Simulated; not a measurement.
Start from Pd in the fcc (Cu type) structure (space group Fm-3m, No. 225; a = 3.9453 Å; relaxed with 0.1 eV smearing). Axes: x, y, z lie along the cube axes.

The values are results of PBE (PAW; 420 eV plane waves; spin-orbit coupling left out), earlier PAW set, not measurements.

For the base:

```
Item       Result
--------  -------
Pressure  0.0 GPa
```

It is then changed as follows: the cell is stretched by 1.82 % along z with no lateral relaxation, atoms relaxed at fixed cell.

### Question
What happens to the energy relative to the base?

### Answer
The energy goes up by 3.1 meV/atom.

### Question
What happens to the pressure?

### Answer
The pressure (mean of the normal stresses, compression positive) goes from zero to -2.8 GPa.

The cells carry an imposed strain or load. No phonon test of stability was made. The final runs are not spin-polarised. Pd lies near a magnetic instability that expansion can trigger; it was not tested.
